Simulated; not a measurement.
**The (100) surface of zinc-blende GaN (a metastable polymorph) in its 1x1 cell (cut with top plane Ga, bottom plane N), relaxed from an ideal cut (the real face may reconstruct), with unlike faces, outermost plane spacing 1.14 Å in the ideal cut, from a spin-polarised start**

The numbers are results of PBE (plane waves to 420 eV, PAW), not measurements.

Slab: 12 atoms, Ga6N6, 12.5 Å thick at the start; k 8x8x1, smearing 0.025 eV, dipole-corrected; all atoms relaxed; start symmetry kept, larger cells not searched; spin-polarised from one start with parallel moments (other orders not tried), ending with about 1.5 μB a cell, a value that depends on the mesh; orders that need a larger cell were not tried, no spin-orbit, no U. The slab shows no gap over 0.04 eV on its mesh.

| Quantity | Value |
|---|---|
| surface energy (mean of two unlike faces) | 3.91 J/m² |
| surface energy before relaxation (mean of two unlike faces) | 4.05 J/m² |
| work function of the top face | 5.21 eV |
| energy released by relaxation | 0.17 eV |
| cost | very roughly 5 core-minutes |
